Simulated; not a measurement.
## Step by step: formation energy of ZnGeP2 (chalcopyrite, I-42d) from the elements

Subject: the formation energy of ZnGeP2 (chalcopyrite, I-42d) from the elements. Reaction: 2 P (black phosphorus) + Zn (hcp) + Ge (diamond) → ZnGeP2 (chalcopyrite). A negative value means that the right-hand side lies lower. The value is per atom of the solid.

ZnGeP2 (chalcopyrite, I-42d), 8 atoms in the cell. Conventional cell: a = 5.4316 Å, b = 5.4316 Å, c = 10.7133 Å, α = 90.00°, β = 90.00°, γ = 90.00°.

Method: PAW, neutral cells at 0 K with nuclei at rest, on structures from PBE+D3(BJ). The program runs with its default PAW set. Other levels take these structures. The lattices are those relaxed with PBE+D3(BJ), so at other levels the solids can be strained, which adds to the spread. A dispersion term (D3(BJ), or D4 for r2SCAN) was computed beside these levels and is taken off wherever the name lacks it.

Total energies of the cells in eV, at zero smearing width. They compare only within one column; the weights balance every element.

```
cell                   atoms  weight           PBE          RPBE
---------------------  -----  ------  ------------  ------------
ZnGeP2 (chalcopyrite)      8      +1  -18252.54180  -18287.74165
P (black phosphorus)       4      −1   -3022.56607   -3035.41483
Zn (hcp)                   2      −1   -6638.03352   -6648.80462
Ge (diamond)               2      −1   -8589.95547   -8601.39385
```

PBE: (-18252.54180) − (-3022.56607) − (-6638.03352) − (-8589.95547) = -1.987 eV; dividing by 8 atoms gives -0.25 eV/atom.

RPBE: (-18287.74165) − (-3035.41483) − (-6648.80462) − (-8601.39385) = -2.128 eV; dividing by 8 atoms gives -0.27 eV/atom.

What follows from the PBE value: A formula unit of ZnGeP2 has 4 atoms, so it forms with -0.2483 × 4 = -0.993 eV, or -95.8 kJ/mol at 96.485 kJ/mol per eV.
